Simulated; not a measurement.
The reference is LiH in the rock salt structure (space group Fm-3m, No. 225; a = 4.007 Å). Axes: x, y, z lie along the cube axes.

Level of theory: PBE/PAW, no spin-orbit coupling.

A first run, uniaxial strain ε_yy = −0.84 %, gives secant values C11 ≈ 86 GPa and C12 ≈ 13 GPa from its stress. A second run applies biaxial strain +1.80 %, plane normal [001], relaxed out of plane.

Q: What does linear elasticity predict for −ε⊥/ε∥ in the second run, and what does the run give?

A: Linear elasticity: 2 C12/C11 = 0.30. The run gives 0.32; any difference comes from nonlinear terms at these strains and numerical noise.

Stability against distortions was not tested.
